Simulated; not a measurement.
The reference is BAs in the zinc blende structure (space group F-43m, No. 216).

```
BAs
1.0
    0.00000     2.40468     2.40468
    2.40468     0.00000     2.40468
    2.40468     2.40468     0.00000
As B
1 1
Cartesian
  3.60702   3.60702   3.60702
  0.00000   0.00000   0.00000
```

Cartesian axes are those of the cell as printed.

Method: PBE (PAW, no spin-orbit coupling), earlier PAW set.

Strains are applied to the cell and any free atomic positions relax; under biaxial strain the out-of-plane vector relaxes too; under stress the whole cell relaxes.

One change was made to it. Results:

The energy rises by 5.1 meV/atom; the valence-band top at Γ (three highest levels, from the VBM) goes from 0.00, 0.00, 0.00 eV to 0.00, -0.10, -0.15 eV.

**Question.** Name the change that was made.
(A) uniaxial stress, 8 GPa compression along x
(B) strain tensor (xx, yy, zz, yz, xz, xy) = (+1.33, +0.18, +0.74, −0.59, +0.00, +0.59) %
(C) biaxial strain −2.40 %, plane normal [001], relaxed out of plane
(D) biaxial strain +2.27 %, plane normal [110], relaxed out of plane
(E) tensor shear ε_yz = +0.55 %

**Answer.** B, strain tensor (xx, yy, zz, yz, xz, xy) = (+1.33, +0.18, +0.74, −0.59, +0.00, +0.59) %. For comparison, the energy relative to the base in the other runs: tensor shear ε_yz = +0.55 % gives +0.8 meV/atom; uniaxial stress, 8 GPa compression along x gives +12 meV/atom; biaxial strain −2.40 %, plane normal [001], relaxed out of plane gives +16 meV/atom; biaxial strain +2.27 %, plane normal [110], relaxed out of plane gives +15 meV/atom.

A biaxial case was relaxed in a doubled cell and then solved in the primitive one. The levels and masses belong to the bands next to the band gap. Stability under load was not tested beyond the relaxation.
